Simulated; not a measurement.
```xyz
9
Lattice="19.5000 0.0000 0.0000 0.0000 19.5000 0.0000 0.0000 0.0000 3.8800" Properties=species:S:1:pos:R:3 pbc="T T T"
Na     5.5518     9.7500     0.0000
Na     7.5856     7.5856     1.9400
Na     7.5856    11.9144     1.9400
Na     9.7500     5.5518     0.0000
Na     9.7500     9.7500     0.0000
Na     9.7500    13.9482     0.0000
Na    11.9144     7.5856     1.9400
Na    11.9144    11.9144     1.9400
Na    13.9482     9.7500     0.0000
```

Level of theory: PBE (plane waves to 420 eV, PAW). Mesh 1×1×16. No spin polarisation. Isolated but for its images some 11 Å away. A model structure. It keeps the symmetry and period of its start, so it need not be a minimum against all distortions. Buckling under compression is shut out by symmetry and the short period.

Task: Say what this body is, and give its properties.

Result: Bare Na wire along [100], 9 atoms a period. An idealised model, cut from the bulk lattice.
- largest distance between nuclei across the axis = 8.40 Å
- energy over the bulk Na = +206 meV/atom
- PBE gap = none (under 0.01 eV)
- crossings of the Fermi level between Γ and the zone edge (49 points) = 6, each for both spins (ideal conductance 6 × 2e²/h)
- work function (PBE) = 2.70 eV
- axial stiffness dF/dε = 14 nN
